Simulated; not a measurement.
## Si, carrier doping

The parent structure is Si in the diamond structure (space group Fd-3m, No. 227; a = 5.4699 Å).

Carriers are added at fixed cell with a uniform background; the Fermi–Dirac width is that of 300 K.

Levels (PAW, earlier PAW set): PBE (420 eV, scalar-relativistic without spin-orbit coupling); r2SCAN (500 eV, spin-orbit coupling left out).

The base cell above is that of PBE; each level relaxes its own structures.

| case | gap between the host's bands, PBE | gap between the host's bands, r2SCAN |
|---|---|---|
| electrons 1.0×10^21 cm⁻³ | 0.60 eV | ? |
| electrons 2.0×10^21 cm⁻³ | 0.58 eV | 0.75 eV |
| electrons 3.0×10^21 cm⁻³ | 0.57 eV | ? |
| holes 1.0×10^21 cm⁻³ | 0.63 eV | 0.79 eV |
| holes 2.0×10^21 cm⁻³ | 0.65 eV | ? |
| holes 3.0×10^21 cm⁻³ | 0.68 eV | 0.83 eV |

Task: What belongs in the blanks?

Result: 
- electrons 1.0×10^21 cm⁻³, gap between the host's bands, r2SCAN: 0.76 eV
- electrons 3.0×10^21 cm⁻³, gap between the host's bands, r2SCAN: 0.74 eV
- holes 2.0×10^21 cm⁻³, gap between the host's bands, r2SCAN: 0.81 eV

PBE lies below r2SCAN in every row, by 0.16 eV to 0.17 eV. They put the cases in the same order.

Charged cell with a jellium background: band edges are those of the host's band count, energies are not comparable with the neutral cell, and many-body gap narrowing is missing. Stability against distortions was not tested.
